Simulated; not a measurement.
Step by step: formation energy of the neutral V_N in VN (rock salt, Fm-3m)

Subject: the formation energy of the neutral V_N in VN (rock salt, Fm-3m). Reaction: 8 VN (rock salt) → cell A + 1/2 N2 (gas).

A: a supercell of 16 sites of VN (rock salt, Fm-3m) with one empty N site amid 6 V; partly filled levels (a metallic host or states in the gap) with PBE; an odd number of electrons; spin state with PBE: moments up on 1 and down on 1 atoms, net moment 0.0 μB a cell.

Method: PAW, neutral cells at 0 K with nuclei at rest, on structures from PBE. The program runs with its PAW set soft_1. A dispersion term (D3(BJ), or D4 for r2SCAN) was computed beside these levels and is taken off wherever the name lacks it. Space groups of crystals are read within 0.01 Å. The d electrons get no Hubbard U. Spin states are those reached from the starting moments, not proven ground states. The VN reference cell ended antiferromagnetic, with small opposed moments on V (about 0.26 μB) and no net moment, whereas real VN is a non-magnetic metal. Its atoms were held at the ideal rock-salt positions, though VN distorts to a less symmetric phase at low temperature. The cell is small for its defects, so this is an ordered compound on the host's lattice rather than an isolated defect. The value holds for the reservoirs listed; other chemical potentials shift it. Cell A has symmetry Fm-3m within 0.02 Å and got no random move, so less symmetric positions, which may lie lower, weren't tried.

Total energies of the cells in eV, at zero smearing width. They compare only within one column; the weights balance every element.

```csv
cell,atoms,weight,PBE
A: VN:V_N,15,+1,-26002.13154
VN (rock salt),16,−1,-26386.87975
N2 (gas),2,+1/2,-768.03289
```

PBE: (-26002.13154) − (-26386.87975) + 1/2 × (-768.03289) = 0.732 eV.
